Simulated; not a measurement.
Base system: GaSb in the zinc blende structure (space group F-43m, No. 216).

```xyz
2
Lattice="0.0000 3.0557 3.0557 3.0557 0.0000 3.0557 3.0557 3.0557 0.0000" Properties=species:S:1:pos:R:3 pbc="T T T"
Ga     0.0000     0.0000     0.0000
Sb     1.5279     1.5279     1.5279
```

Cartesian axes are those of the cell as printed.

The values are results of plane-wave PAW DFT at the PBEsol level (unnamed code 420 eV), without spin-orbit coupling, not measurements.

Strains are applied to the cell and any free atomic positions relax; under biaxial strain the out-of-plane vector relaxes too.

One change was made to it. Results:

```json
[
 {"quantity": "energy relative to the base (free energy F)", "base": "0 meV/atom", "after": "+3.2 meV/atom"},
 {"quantity": "pressure (mean of the normal stresses, compression positive)", "base": "0.0 GPa", "after": "-0.9 GPa"},
 {"quantity": "valley order (the lowest conduction-band minima on the path, energy above the VBM, named in the base's zone)", "base": "–", "after": "Γ 0.05 eV; L along [111] 0.10 eV; L along [1-1-1] 0.31 eV; a point along [001], about 0.9 Å⁻¹ from Γ 0.76 eV"},
 {"quantity": "volume per atom", "base": "28.53 Å³", "after": "29.07 Å³"}
]
```

### Question
Which of these changes matches the shifts?
A) biaxial strain +0.42 %, plane normal [111], relaxed out of plane
B) biaxial strain −1.67 %, plane normal [111], relaxed out of plane
C) biaxial strain +1.25 %, plane normal [111], relaxed out of plane

### Answer
C, biaxial strain +1.25 %, plane normal [111], relaxed out of plane. For comparison, the valley order in the other runs: biaxial strain +0.42 %, plane normal [111], relaxed out of plane gives Γ 0.03 eV; L along [111] 0.28 eV; L along [1-1-1] 0.35 eV; a point along [001], about 0.9 Å⁻¹ from Γ 0.80 eV; biaxial strain −1.67 %, plane normal [111], relaxed out of plane gives Γ 0.10 eV; L along [1-11] 0.25 eV; L along [111] 0.57 eV; a point along [100], about 0.9 Å⁻¹ from Γ 0.67 eV.

Spin-orbit coupling, missing from the scalar runs, can matter with Sb. At this level the unstrained crystal has almost no gap (0.001 eV), whereas real GaSb is a semiconductor with a clear gap. Stretching lowers the s-like conduction level at Γ below the top p-like levels, so the Γ values under positive strain reflect the strain splitting of p-like levels, not an ordinary conduction valley or a gap opened by tension. Stability against distortions was not tested. All final runs are without spin polarisation.
